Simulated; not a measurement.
The Bader charge of Sb in a series of structures.

Cell A: a layer of C (graphite, P6₃/mmc), 52 atoms, hexagonal cell of 12.32 Å (131.6 Å²), symmetry P1 within 0.02 Å, 3.9 Å thick under 16 Å of vacuum, in-plane vectors held at the crystal's; planes from bottom to top: C44N4 | Sb | O2 | H; 2 C missing from the crystal's sites; added, foreign or displaced atoms, above the top plane and within the planes: SbHN4O2 bound through N to 2 C at 1.36 Å; spin state with PBE: run without spin, k-point mesh 2×2×1.
```
CELL_PARAMETERS angstrom
     12.32481     0.00000     0.00000
     -6.16240    10.67360     0.00000
      0.00000     0.00000    19.81072
ATOMIC_POSITIONS crystal
  C  0.05828 0.13534 0.40459
  C  0.12733 0.07122 0.40474
  C  0.05606 0.33361 0.40048
  C  0.12449 0.26916 0.40386
  C  0.05693 0.53450 0.39464
  C  0.12241 0.46734 0.39768
  C  0.05915 0.73594 0.39527
  C  0.12366 0.66791 0.39461
  C  0.06030 0.93709 0.40163
  C  0.12587 0.86968 0.39890
  C  0.26147 0.14111 0.40715
  C  0.32578 0.07144 0.40500
  C  0.25888 0.34176 0.40782
  C  0.32939 0.27688 0.41100
  C  0.25457 0.53317 0.40179
  N  0.31836 0.46970 0.40838
  C  0.25630 0.73507 0.39775
  C  0.32257 0.66919 0.40198
  C  0.25865 0.93724 0.40114
  C  0.32369 0.86881 0.40060
  C  0.45889 0.13638 0.40529
  C  0.52416 0.06709 0.40476
  C  0.46438 0.34252 0.41233
  C  0.52663 0.27048 0.40661
  N  0.53595 0.47178 0.41744
  N  0.44979 0.73269 0.40895
  C  0.45656 0.93326 0.40408
  C  0.51837 0.86070 0.40818
  C  0.65732 0.13123 0.40495
  C  0.72157 0.06133 0.40729
  C  0.65965 0.33395 0.40275
  C  0.72441 0.26536 0.40187
  C  0.66304 0.53398 0.40687
  C  0.72755 0.46751 0.39998
  N  0.66532 0.73063 0.41710
  C  0.73028 0.66847 0.40679
  C  0.65374 0.92556 0.41115
  C  0.72312 0.85990 0.41223
  C  0.85554 0.13100 0.40502
  C  0.92373 0.06606 0.40520
  C  0.85737 0.33276 0.39904
  C  0.92257 0.26519 0.40115
  C  0.86005 0.53462 0.39542
  C  0.92440 0.46650 0.39537
  C  0.86129 0.73497 0.39976
  C  0.92666 0.66784 0.39533
  C  0.85738 0.93195 0.40648
  C  0.92693 0.86848 0.40247
  Sb 0.49523 0.60132 0.47552
  O  0.61271 0.60308 0.55199
  O  0.73332 0.60556 0.54678
  H  0.76873 0.64438 0.59023
```

Cell B: a layer of C (graphite, P6₃/mmc), 50 atoms, hexagonal cell of 12.32 Å (131.6 Å²), symmetry Cmm2 within 0.02 Å, 3.0 Å thick under 16 Å of vacuum, in-plane vectors held at the crystal's; planes from bottom to top: C44N4 | Sb | O, its two faces unlike (dipole correction applied); 2 C missing from the crystal's sites; added, foreign or displaced atoms, above the top plane and within the planes: SbN4O bound through N to 2 C at 1.37–1.40 Å; spin state with PBE: no moments, k-point mesh 2×2×1.
```
CELL_PARAMETERS angstrom
     12.32481     0.00000     0.00000
     -6.16240    10.67360     0.00000
      0.00000     0.00000    18.59822
ATOMIC_POSITIONS crystal
  C  0.06753 0.13471 0.43188
  C  0.13602 0.07062 0.43173
  C  0.06387 0.33231 0.42834
  C  0.13407 0.26903 0.43212
  C  0.06458 0.53316 0.42113
  C  0.12907 0.46587 0.42484
  C  0.06761 0.73521 0.42166
  C  0.13142 0.66684 0.42113
  C  0.06870 0.93596 0.42835
  C  0.13433 0.86865 0.42564
  C  0.26996 0.13992 0.43357
  C  0.33460 0.07062 0.43173
  C  0.26764 0.34028 0.43597
  C  0.33809 0.27618 0.43652
  C  0.26036 0.53319 0.42826
  N  0.32640 0.47123 0.43628
  C  0.26320 0.73413 0.42484
  C  0.32717 0.66681 0.42826
  C  0.26726 0.93596 0.42835
  C  0.33156 0.86769 0.42834
  C  0.46718 0.13471 0.43188
  C  0.53282 0.06529 0.43188
  C  0.47265 0.34028 0.43597
  C  0.53496 0.26903 0.43212
  N  0.54484 0.47123 0.43628
  N  0.45516 0.72877 0.43628
  C  0.46504 0.93097 0.43212
  C  0.52735 0.85972 0.43597
  C  0.66540 0.12938 0.43173
  C  0.73004 0.06008 0.43357
  C  0.66844 0.33231 0.42834
  C  0.73274 0.26404 0.42835
  C  0.67283 0.53319 0.42826
  C  0.73680 0.46587 0.42484
  N  0.67360 0.72877 0.43628
  C  0.73964 0.66681 0.42826
  C  0.66191 0.92382 0.43652
  C  0.73236 0.85972 0.43597
  C  0.86398 0.12938 0.43173
  C  0.93247 0.06529 0.43188
  C  0.86567 0.33135 0.42564
  C  0.93130 0.26404 0.42835
  C  0.86858 0.53316 0.42113
  C  0.93239 0.46479 0.42166
  C  0.87093 0.73413 0.42484
  C  0.93542 0.66684 0.42113
  C  0.86593 0.93097 0.43212
  C  0.93613 0.86769 0.42834
  Sb 0.50000 0.60000 0.48483
  O  0.50000 0.60000 0.58312
```

Cell C: a layer of C (graphite, P6₃/mmc), 51 atoms, hexagonal cell of 12.32 Å (131.6 Å²), symmetry P1 within 0.02 Å, 3.1 Å thick under 16 Å of vacuum, in-plane vectors held at the crystal's; planes from bottom to top: C44N4 | Sb | HO, its two faces unlike (dipole correction applied); 2 C missing from the crystal's sites; added, foreign or displaced atoms, above the top plane and within the planes: SbHN4O bound through N to 2 C at 1.36 Å; spin state with PBE: run without spin, k-point mesh 2×2×1.
```xyz
51
Lattice="12.3248 0.0000 0.0000 -6.1624 10.6736 0.0000 0.0000 0.0000 19.1612" Properties=species:S:1:pos:R:3 pbc="T T T"
C     -0.0733     1.4356     8.0108
C      1.1736     0.7523     8.0149
C     -1.3203     3.5534     7.9272
C     -0.0821     2.8632     7.9929
C     -2.5452     5.6975     7.8165
C     -1.3237     4.9809     7.8722
C     -3.7597     7.8476     7.8343
C     -2.5452     7.1218     7.8164
C     -4.9881     9.9943     7.9597
C     -3.7636     9.2751     7.9038
C      2.3964     1.4982     8.0598
C      3.6183     0.7547     8.0178
C      1.1260     3.6392     8.0675
C      2.3970     2.9467     8.1336
C     -0.0965     5.6813     7.9482
N      1.0761     5.0011     8.0746
C     -1.3236     7.8384     7.8725
C     -0.0965     7.1380     7.9488
C     -2.5444     9.9963     7.9424
C     -1.3203     9.2659     7.9276
C      4.8578     1.4492     8.0243
C      6.0891     0.7101     8.0114
C      3.6539     3.6487     8.1659
C      4.8661     2.8799     8.0552
N      3.7368     5.0284     8.2752
N      1.0761     7.8182     8.0762
C     -0.0821     9.9561     7.9936
C      1.1261     9.1802     8.0684
C      7.3360     1.3934     8.0155
C      8.5588     0.6476     8.0600
C      6.1160     3.5562     7.9845
C      7.3366     2.8251     7.9603
C      4.9250     5.6918     8.0749
C      6.1311     4.9828     7.9387
N      3.7366     7.7910     8.2742
C      4.9251     7.1274     8.0744
C      2.3970     9.8727     8.1338
C      3.6539     9.1706     8.1655
C      9.7806     1.3911     8.0176
C     11.0202     0.6966     8.0237
C      8.5611     3.5443     7.9040
C      9.7803     2.8230     7.9423
C      7.3516     5.6989     7.8415
C      8.5651     4.9717     7.8344
C      6.1311     7.8366     7.9384
C      7.3516     7.1205     7.8414
C      4.8661     9.9395     8.0544
C      6.1160     9.2632     7.9837
Sb     2.4657     6.4106     9.4766
O      3.9576     6.4163    10.8719
H      4.8845     6.4216    10.5754
```

All numbers come from an electronic-structure code, plane waves with PAW, its PAW set soft_1, cutoff 420 eV. The structures are at rest with PBE+D3(BJ), within the held lattices; other levels are single points on them. Neutral cells; Fermi-Dirac smearing of at most 0.05 eV in the solids, energies taken to zero width. The lattices are those relaxed with PBE+D3(BJ), so at other levels the solids can be strained. Larger cells are relaxed from a start prepared with the learned potential CHGNet till forces fall under 0.03 eV/Å, which some starts already meet. No structure search was made; lower ones may exist. The runs are scalar-relativistic, without spin-orbit coupling. No correction for cell size. A dispersion term ran beside these levels; it doesn't touch the electrons. Electrons of density maxima off the nuclei are shared among the atoms. Mean over the atoms, with the range where they differ; positive means electrons lost.

Task: Predict the Bader charge of Sb (e) of each cell with PBE.

Result: 
```
cell   PBE
----  ----
A     1.77
B     2.45
C     1.79
```

With PBE the value is lowest for A and highest for B.
